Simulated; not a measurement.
Consider a 20-atom cell of (Ga,Sc)2O3 started in the corundum structure, site fractions Ga 0.500, Sc 0.500, short-range order -1.00 in the first shell of the mixed sites (0 is random, a negative value favours unlike neighbours), space group R3c at the end, an ordered arrangement that its symmetry holds. Its start:

```xyz
20
Lattice="2.6045 -4.5111 0.0000 2.6045 1.5037 4.6465 -5.2090 -3.0074 4.6465" Properties=species:S:1:pos:R:3 pbc="T T T"
Ga     0.0000     0.0000     2.0242
Ga     0.0000    -3.0074     6.6707
Sc    -2.6045    -1.5037     7.3089
Sc     0.0000    -3.0074     2.6624
Sc     0.0000     0.0000     4.9856
Sc    -2.6045    -4.5111     4.9856
Ga    -2.6045    -1.5037     4.3474
Ga     2.6045    -1.5037     4.3474
O      1.0425    -4.6223     3.4715
O     -1.5620    -3.1186     8.1180
O     -1.0425    -1.6149     5.7948
O      1.5620    -3.1186     1.1483
O     -1.7272    -5.8083     3.4715
O      0.8773    -1.2972     3.4715
O     -0.6847    -1.5991     1.1483
O     -0.6847    -4.6065     5.7948
O     -1.9198    -3.1028     3.4715
O      3.2892    -3.1028     3.4715
O      1.7272    -2.8009     5.7948
O     -3.4818    -2.8009     5.7948
```

Levels used, each named beside its values: PBE (plane waves to 420 eV, PAW); HSE06 (plane waves to 420 eV, PAW). Geometries and values that name no level are of the first. Scalar-relativistic, without spin–orbit coupling; PBE gaps are too small against experiment. Its k-point mesh 5×4×3, Fermi–Dirac width 0.01 eV. HSE06 ran on meshes of its own (3×3×2); its edges and gaps are taken over the mesh and over extra points off it, mostly where PBE has its edges.

Task: Predict the alloy's volume, bond lengths and gap.

Result: 
* **volume per atom**: 10.96 Å³
* **Ga–O bonds**: 2.050 Å on average, from 1.950 to 2.150 (24)
* **O–Sc bonds**: 2.129 Å on average, from 2.077 to 2.181 (24)
* **PBE gap over the mesh and listed points off it**: 3.62 eV
* **HSE06 gap (3×3×2 mesh)**: 5.28 eV
